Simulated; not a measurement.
monolayer 1T PtSe2 under biaxial strain, atoms relaxed at each strain; no spin-orbit coupling. Depth of the conduction edge below the vacuum level, read on the runs' k-meshes; the valley that forms the edge may change with strain.

All values below come from PBE (plane waves to 420 eV, PAW).

```tsv
run	strain (%)	conduction edge below vacuum (eV)
-4 %	-4	4.23
-2 %	-2	4.23
+0 %	0	?
+2 %	2	4.43
+4 %	4	4.54
+6 %	6	4.65
```

Fit a straight line y = a·x + b by least squares to the 5 complete rows (x: strain (%); y: conduction edge below vacuum (eV)).

the means are x̄ = 1.20 and ȳ = 4.4160; Σ(x − x̄)² = 68.800 and Σ(x − x̄)(y − ȳ) = 3.0440, so a = 0.044 and b = ȳ − a·x̄ = 4.363. The largest residual is 0.044. On average over this range the edge moves by -0.044 eV on the absolute scale for each 1 % of biaxial strain, but not evenly: it is equally deep at -4 % and -2 % and sinks from there on, so the line only averages over a bend.

For the withheld row, +0 %, the line predicts its intercept, 4.36. Going by the bend in the rows, what did the calculation give?

the calculation gave 4.33, a miss of -0.03, within the largest residual of the fitted rows. Such misses come mostly from the bend in the data, which a straight line can't follow, and not from random scatter.
